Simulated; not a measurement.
Reference: V₂CAs (P6_3/mmc), PBEsol, DFPT electron-phonon coupling, linearised Boltzmann equation (plane waves, PAW, scalar-relativistic); geometry: relaxed with this functional, without spin-orbit coupling.

```yaml
crystal:
  lattice:
    - [3.07142, 0.00000, 0.00000]
    - [-1.53571, 2.65993, 0.00000]
    - [0.00000, 0.00000, 11.28269]
  atoms:
    - { symbol: V, position: [0.66667, 0.33333, 0.59131] }
    - { symbol: V, position: [0.33333, 0.66667, 0.40869] }
    - { symbol: V, position: [0.33333, 0.66667, 0.09131] }
    - { symbol: V, position: [0.66667, 0.33333, 0.90869] }
    - { symbol: As, position: [0.66667, 0.33333, 0.25000] }
    - { symbol: As, position: [0.33333, 0.66667, 0.75000] }
    - { symbol: C, position: [0.00000, 0.00000, 0.50000] }
    - { symbol: C, position: [0.00000, 0.00000, 0.00000] }
```

The resistivity at 300 K is 29 μΩ·cm. The mean free path at 300 K is 4.3 nm, the electron-phonon coupling λ is 0.46 and the logarithmic mean phonon energy is 31 meV.

Task: Replace As by Ge on the same sites and relax. What happens?

Result: V2GeC (P6_3/mmc): volume per atom 11.5 to 11.5 Å³; resistivity at 300 K falls (29 μΩ·cm to 24 μΩ·cm); mean free path at 300 K rises (4.3 nm to 4.9 nm); electron-phonon coupling λ stays about the same (0.46 to 0.45); logarithmic mean phonon energy stays about the same (31 meV to 31 meV).

Moves up to 5 % count as about the same. Metals; harmonic phonons alone scatter; means over directions. The mean free path is weighted by the current that each state carries. Halving the electron mesh moves these values by up to 4 %; q meshes are mostly untested. Spin-orbit coupling is left out.

Computed structure with no diffraction record at hand here (it may be known, metastable or hypothetical): V2CAs (P6_3/mmc), V2GeC (P6_3/mmc). Treated as nonmagnetic (a ferromagnetic start lost its moment, other orders weren't tried): V2CAs (P6_3/mmc), V2GeC (P6_3/mmc).
